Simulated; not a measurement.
```
MgSe
1.0
    0.00000     2.72359     2.72359
    2.72359     0.00000     2.72359
    2.72359     2.72359     0.00000
Mg Se
1 1
Direct
  0.00000   0.00000   0.00000
  0.50000   0.50000   0.50000
```

No spin polarisation.

All numbers come from Kohn–Sham DFT with the LDA functional, run with PAW and 420 eV plane waves, no spin-orbit coupling. Settings: 11×11×11 k-points, 0.05 eV Fermi–Dirac smearing.

Problem. Predict the band gap and hole mass.

Solution. 
* **Band gap**: 1.67 eV
* **Hole mass (degenerate bands, along [100])**: 0.15, 0.78, 0.78 mₑ (at Γ)

Load acts through the strain it causes; cell and atoms are relaxed under it. Effective masses come from finite differences of ±0.01 Å⁻¹. No phonon test of stability was made. The cell was made from MgSe in the rock salt structure (space group Fm-3m, No. 225) by this change: pressure −2 GPa.
